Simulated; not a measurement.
# epsilon TaN: the defect V_N

Level of theory: PBE, PAW (plane waves to 420 eV). Set-up: 72-site cell; 4×4×4 Γ-centred k-points; start: the N site; no spin–orbit coupling; energies good to tenths of an eV; the relaxation kept the symmetry of the starting site; flagged in the runs: a host that isn't quite at rest in this cell.

Neighbours after relaxation, in Å: of the emptied site: Ta 1.92, Ta 2.17, Ta 2.17, Ta 2.17, Ta 2.17.

Formation energies E_f are those of the neutral cell. Chemical conditions: N-rich (Δμ(N) = -0.67 eV, bounded by Ta3N5 (Cmcm); only phases computed here count, gases as isolated molecules at 0 K); Ta-rich (Δμ(N) = -1.91 eV, bounded by Ta2N (P-31m); only phases computed here count, gases as isolated molecules at 0 K). Reference phases: N: N2 molecule in a box.

| charge | moment (μB) | point group | largest move off a lattice site (Å) | E_f, N-rich (eV) | E_f, Ta-rich (eV) |
|---|---|---|---|---|---|
| 0 | not spin-polarised | C2v | 0.13 | 2.55 | 1.30 |

Point groups are those of the whole cell at tolerances of 0.03 and 0.1 Å ("near" where only the looser one holds); none is given for unsettled states.

Flagged in the runs: a host that isn't quite at rest in this cell.

All states together cost around 60 core-minutes (rough).
